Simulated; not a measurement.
Terminations of the (100) surface of rock-salt TiC, measured from the surface 'clean 1x1'. Atoms come from or go to: Al: fcc Al, B: alpha boron, C: graphite, Mg: hcp Mg, N: ½ N2(g), O: ½ O2(g), Ru: hcp Ru, Sc: hcp Sc, Si: silicon, Ti: hcp Ti, W: bcc W, Zr: hcp Zr. ΔE is the energy of forming the row's surface from that one (negative: more stable at these reservoirs); the vacuum level's shift is aligned on the shared bottom. No zero-point or thermal terms. These are constructed structures in small cells; real faces may alloy, dewet or reconstruct in larger ones, and not all known structures of the face are among them. Slabs of about 13 Å, Fermi-Dirac smearing of 0.1 eV. Bottom of the slabs: a bare face, its two planes held. Relaxed from the named starts with such symmetry as they have, on meshes of like density; energies extrapolated to zero smearing; spin only where a row says so; no spin-orbit coupling, no U. Brackets mark spin-polarised runs, whose order is one that fits the cell. A dash marks a value that is undefined for that row (no clear gap, or no work function of a gapped slab) or was not read reliably on its mesh.

The numbers are results of PBE (plane waves to 420 eV, PAW), not measurements.

| surface | atoms added per 1x1 | ΔE per 1x1 (eV) | shift of the vacuum level (eV) | work function (eV) |
|---|---|---|---|---|
| Sc on all Ti sites of the top plane | +1 Sc, -1 Ti | 1.31 | -0.72 | 3.80 |
| a layer of W, one atom over each C | +1 W | … | -0.23 | 4.34 |
| top plane replaced by SiO | -1 C, +1 O, +1 Si, -1 Ti | … | 0.42 | 4.95 |
| Al on half the Ti sites of the top plane, c(2x2) | +0.5 Al, -0.5 Ti | 1.51 | 0.25 | 4.74 |
| Zr on half the Ti sites of the top plane, c(2x2) | -0.5 Ti, +0.5 Zr | 0.14 | -0.67 | 3.82 |
| N on all C sites of the top plane | -1 C, +1 N | … | -1.46 | 3.07 |
| Mg on all Ti sites of the top plane | +1 Mg, -1 Ti | 4.10 | -0.10 | 4.35 |
| top plane replaced by AlO | +1 Al, -1 C, +1 O, -1 Ti | … | -1.18 | 3.36 |
| Ru on half the Ti sites of the top plane, c(2x2) | +0.5 Ru, -0.5 Ti | 1.49 | -0.33 | 4.12 |
| B on all C sites of the second plane | +1 B, -1 C | 1.35 | 0.05 | 4.63 |
| Mg on all Ti sites of the second plane | +1 Mg, -1 Ti | 4.78 | 0.42 | 4.89 |
| Ru on all Ti sites of the top plane | +1 Ru, -1 Ti | … | 0.12 | 4.57 |

Task: Some entries are withheld; supply them.

Result: 
- a layer of W, one atom over each C, ΔE per 1x1 (eV): 1.58
- top plane replaced by SiO, ΔE per 1x1 (eV): -0.77
- N on all C sites of the top plane, ΔE per 1x1 (eV): -2.16
- top plane replaced by AlO, ΔE per 1x1 (eV): -2.42
- Ru on all Ti sites of the top plane, ΔE per 1x1 (eV): 3.08
